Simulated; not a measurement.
The starting structures come from a database of crystals and need not be the phases stable at ambient conditions.

Evanescent states of CaHClO (P6_3mc, not sure to be the ambient phase, 8 atoms a cell, 15.9 Å³ an atom) along the normal of (111)

These are r2SCAN (plane waves, PAW) values and carry that method's errors.

No gap correction and no spin-orbit coupling.

Energies count from the valence-band top; κ is the least over a 6×4 mesh across the current.

```json
[
 {"E (eV)": "0.14", "κ (1/Å)": "0.146", "where": "Γ"},
 {"E (eV)": "0.42", "κ (1/Å)": "0.237", "where": "Γ"},
 {"E (eV)": "0.70", "κ (1/Å)": "0.289", "where": "Γ"},
 {"E (eV)": "0.98", "κ (1/Å)": "0.326", "where": "Γ"},
 {"E (eV)": "1.26", "κ (1/Å)": "0.353", "where": "Γ"},
 {"E (eV)": "1.54", "κ (1/Å)": "(withheld)", "where": "Γ"},
 {"E (eV)": "1.82", "κ (1/Å)": "(withheld)", "where": "Γ"},
 {"E (eV)": "2.10", "κ (1/Å)": "(withheld)", "where": "Γ"},
 {"E (eV)": "2.38", "κ (1/Å)": "(withheld)", "where": "Γ"},
 {"E (eV)": "2.66", "κ (1/Å)": "(withheld)", "where": "Γ"},
 {"E (eV)": "2.94", "κ (1/Å)": "(withheld)", "where": "Γ"},
 {"E (eV)": "3.22", "κ (1/Å)": "(withheld)", "where": "Γ"},
 {"E (eV)": "3.50", "κ (1/Å)": "(withheld)", "where": "Γ"},
 {"E (eV)": "3.78", "κ (1/Å)": "(withheld)", "where": "Γ"},
 {"E (eV)": "4.06", "κ (1/Å)": "(withheld)", "where": "Γ"},
 {"E (eV)": "4.34", "κ (1/Å)": "(withheld)", "where": "Γ"},
 {"E (eV)": "4.62", "κ (1/Å)": "(withheld)", "where": "Γ"},
 {"E (eV)": "4.90", "κ (1/Å)": "0.320", "where": "Γ"},
 {"E (eV)": "5.18", "κ (1/Å)": "0.289", "where": "Γ"},
 {"E (eV)": "5.46", "κ (1/Å)": "0.250", "where": "Γ"},
 {"E (eV)": "5.74", "κ (1/Å)": "0.195", "where": "Γ"},
 {"E (eV)": "6.02", "κ (1/Å)": "0.102", "where": "Γ"}
]
```

Question: Some entries are withheld; supply them.

Answer: 
- 1.54, κ (1/Å): 0.372
- 1.82, κ (1/Å): 0.387
- 2.10, κ (1/Å): 0.397
- 2.38, κ (1/Å): 0.404
- 2.66, κ (1/Å): 0.407
- 2.94, κ (1/Å): 0.407
- 3.22, κ (1/Å): 0.405
- 3.50, κ (1/Å): 0.399
- 3.78, κ (1/Å): 0.390
- 4.06, κ (1/Å): 0.379
- 4.34, κ (1/Å): 0.363
- 4.62, κ (1/Å): 0.344
